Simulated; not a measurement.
**fcc Au (1 1 1) on alpha Ga2O3 (0 0 1) (film strained to the substrate, started from cuts of the bulks and a machine-learned relaxation)**

A periodic stack without vacuum, fcc Au (1 1 1) on alpha Ga2O3 (0 0 1) (film strained to the substrate, started from cuts of the bulks and a machine-learned relaxation): substrate slab Ga12O18, film Au12, surface cells [[1, 0], [0, 1]] and [[1, 1], [-2, 1]], film strained by -0.7 and -0.7 %, outermost planes Ga/Ga and Au/Au as cut, which need not be the usual terminations and can put a slab off its formula.

The start was prepared with a machine-learned potential, and the result is one local minimum, with the in-plane cell held and forces under 0.04 eV/Å; the film can end far from its bulk form.

Level of theory: PBE (plane waves to 420 eV, PAW). Scalar-relativistic, without spin–orbit coupling; the runs are not spin-polarised; PBE gaps are too small against experiment. Its k-point mesh 6×6×1, Fermi–Dirac width 0.05 eV.

The interface area is 22.2 Å² and the period comes out as 24.29 Å. The gaps between the outermost planes at the two interfaces is 2.41 and 2.41 Å and the Au–Ga contacts across the interfaces within 1.22 times the sum of covalent radii is 6, mean 2.94 Å.

```xyz
42
Lattice="5.0573 -0.0009 0.0746 -2.5294 4.3793 0.0711 1.2222 -0.8239 24.2989" Properties=species:S:1:pos:R:3 pbc="T T T"
Ga     0.2153     0.3414     5.5213
Ga     2.7802     1.8675     3.1457
Ga     0.2239     3.2783     4.9793
Ga     2.7187     1.7595     7.2263
O      3.7347     0.3953     4.1164
O      1.0304     1.7226     4.1092
O      1.7322     3.2459     6.4391
O      1.9606     0.1833     6.3672
O     -0.5580     1.9122     6.3714
O     -1.5266     3.4066     4.1140
Ga     2.6726     1.6828    10.1171
Ga     0.1801     3.2018     7.8714
Ga     0.1556     0.2396     9.4343
Ga     0.1146     3.0951    11.9541
O      1.1646     1.7150     8.6581
O      3.4557     3.0484     8.7241
O      1.6871     0.1883    10.9088
O     -0.6355     1.5598    10.9110
O      1.8658     3.2403    10.9881
O      3.4670     0.3986     8.6600
Ga     0.2761     3.3689     1.4549
Ga     0.1095     0.1676    12.2381
Ga     2.6194     1.5935    13.6456
Ga     0.2568     0.4180     2.7162
O     -1.4917     3.1182    13.1998
O      3.4642     0.0305    13.2010
O      4.3841     1.8457     1.9047
O      2.0542     3.3039     1.8929
O      1.9563     0.5556     1.8177
O      0.8418     1.6596    13.2079
Au     3.3516     0.0162    16.0306
Au     0.8363     1.4707    16.0273
Au     3.3488     2.9169    16.1055
Au     5.0074    -0.0544    18.4814
Au     2.4747     1.4004    18.4993
Au    -0.0541     2.8636    18.4827
Au     1.5907    -0.1326    20.8482
Au     4.1225     1.3267    20.9193
Au     1.5912     2.7958    20.9053
Au     3.2428    -0.2037    23.3036
Au     0.7190     1.2735    23.2945
Au     3.2312     2.7188    23.3707
```
